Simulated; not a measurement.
A run: ZnCu2SnS4 with a change (Cu → Al); PBE, no spin-orbit coupling.

Input:

Input:
```yaml
crystal:
  lattice:
    - [-3.4035476606, 3.4035476606, 3.8831332659]
    - [3.4035476606, -3.4035476606, 3.8831332659]
    - [3.4035476606, 3.4035476606, -3.8831332659]
  atoms:
    - { symbol: Al, position: [0, 0, 0] }
    - { symbol: Al, position: [0.25, 0.75, 0.5] }
    - { symbol: Zn, position: [0.75, 0.25, 0.5] }
    - { symbol: Sn, position: [0.5, 0.5, 0] }
    - { symbol: S, position: [0.0946531434, 0.686594354, 0.0687731923] }
    - { symbol: S, position: [0.6178211617, 0.0258799511, 0.9312268077] }
    - { symbol: S, position: [0.313405646, 0.3821788383, 0.4080587894] }
    - { symbol: S, position: [0.9741200489, 0.9053468566, 0.5919412106] }
basis: { ecutwfc: 420, ecutrho_ratio: 4, xc_grid: 2, fft_grid_basis: typed }
kpoints: { mp_grid: { grid: [10, 10, 10] } }
hamiltonian:
  xc: pbe
  dispersion: none
  pseudopotentials: { kind: paw }
scf: { occupations: { method: fermi_dirac, width: 0.05 }, convergence: { dr2_threshold: 0.0000000008 } }
output: { forces: true, stress: true }
checkpoint: { write: state.ck, write_every: 1000 }
```

Output (explanatory and most iteration lines left out):

```
Pseudopotential: Al, paw, valence charge 3
Pseudopotential: Zn, paw, valence charge 12
Pseudopotential: Sn, paw, valence charge 14
Pseudopotential: S, paw, valence charge 6
Crystal: 8 atoms, lattice volume = 179.931 Å³
Basis set: ecut = 420 eV, 3537 PW (Γ), exchange–correlation on 90×90×90 points (8 copies of the dense FFT grid, shifted against one another)
Bands: 36, of which v1, the nominal top of the filled ones, is band 28 counted from 1 (27 counted from 0)
Symmetry: 4 space group operations
Space group: I-4 (ITA 82), of the structure as read, at distance tolerance 5.6e-5 Å
k-points: 144 of 1000 (time reversal used)
Functional: x = pbe(κ = 0.804, μ = 0.2195149727645171), c = pbe(β = 0.06672455060314922)
SCF iter   1: F=—  HF=-14030.709308 eV  |F-HF|=—  |Δ(HF+E_count)|=         —  Δρ=3.89e-3  dr2=9.39e-2  ethr=1.77e-3  ⟨swp⟩=7.5  Hψ=26010  notcnv=0  defer=15
SCF iter   2: F=—  HF=-14030.688259 eV  |F-HF|=—  |Δ(HF+E_count)|=   2.10e-2  Δρ=1.96e-3  dr2=1.71e-2  ethr=1.68e-4  ⟨swp⟩=2.0  Hψ=6992  notcnv=0  defer=150
SCF 1 converged in 10 iterations: F = -14030.684693 eV  dr2 = 4.08e-11
SCF converged after 10 iterations
Free energy (F): -14030.684693 eV
Internal energy: -14030.674987 eV  (E = F + TS)
E sigma→0 (E₀):  -14030.679840 eV
Entropy (-TS):   -0.009706 eV (-1.213 meV/atom)
Fermi energy:    6.880551 eV
--- Forces (eV/Å), atoms counted from 1 ---
  atom   1  Al    -0.00000000    -0.00000000     0.00000000
  atom   2  Al    -0.00000000     0.00000000     0.00000000
  atom   3  Zn    -0.00000000    -0.00000000     0.00000000
  atom   4  Sn    -0.00000000    -0.00000000     0.00000000
  atom   5  S     -0.00035661     0.00011092     0.00147617
  atom   6  S      0.00035661    -0.00011092     0.00147617
  atom   7  S      0.00011092     0.00035661    -0.00147617
  atom   8  S     -0.00011092    -0.00035661    -0.00147617
--- Stress (GPa, compression-positive) ---
       -0.002055       0.000006      -0.000000
       -0.000006      -0.002055      -0.000000
       -0.000000      -0.000000      -0.005506
  P = ⅓ Tr σ = -0.0032 GPa (-0.032 kbar)
```

Stability against distortions was not tested. The final runs are not spin-polarised. The cell was made from ZnCu2SnS4 by this change: Cu → Al; the result is a hypothetical phase, not in the database extracts checked. Al2ZnSnS4 changed shape or symmetry markedly on relaxing and may have left the parent's structure type.
